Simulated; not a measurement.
Relaxation of the outer planes of the (301) surface of tetragonal indium in its 1x1 cell, outermost plane spacing 1.08 Å in the ideal cut.

The numbers are results of PBE (plane waves to 420 eV, PAW), not measurements.

Slab: 10 atoms, 9.7 Å thick at the start (thin: the relaxation reaches the middle, where the spacing changes by more than the outermost one does, so these changes are the slab's own and not those of a thick crystal's surface); k 12x5x1, smearing 0.1 eV, dipole-corrected; all atoms relaxed; held to the part of the start's symmetry that mesh and held atoms allow; no spin, no spin-orbit, no U.

```
plane  atoms  bulk spacing to the next (Å)  relaxed spacing (Å)  change (%)  rumpling (Å)
-----  -----  ----------------------------  -------------------  ----------  ------------
1         In                         1.083                1.051        -2.9          0.00
2         In                         1.083                0.855       -21.1          0.00
```
